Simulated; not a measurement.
WN (P-6m2, No. 187, 2 atoms in the cell; start COD 1539264)

Computed with r²SCAN (plane waves, PAW).

Settings: plane-wave cutoff 560 eV, 24×24×20 k mesh (along the axes of the cell as run), Fermi–Dirac smearing 0.05 eV, no spin polarisation, scalar-relativistic PAW data made under PBE.

Cell (relaxed at this level):

Space group P-6m2 (No. 187); a = b = 2.852 Å, c = 2.893 Å, α = β = 90.00°, γ = 120.00°

```
atom  site  symmetry       x       y       z
----  ----  --------  ------  ------  ------
N       1a      -6m2  0.0000  0.0000  0.0000
W       1d      -6m2  0.3333  0.6667  0.5000
```

* **bulk modulus B0**: 400 GPa

Note: the run has no spin polarisation, so it can have missed a magnetic state; the bulk modulus is −V dP/dV from two relaxed cells at ±2 % in volume; the relaxation could not lower the start's symmetry, so the cell can be a saddle point above a distorted one.

Spin–orbit coupling is not included; it can open a gap where bands touch, and shift volumes and moduli.

The program is an electronic-structure code.
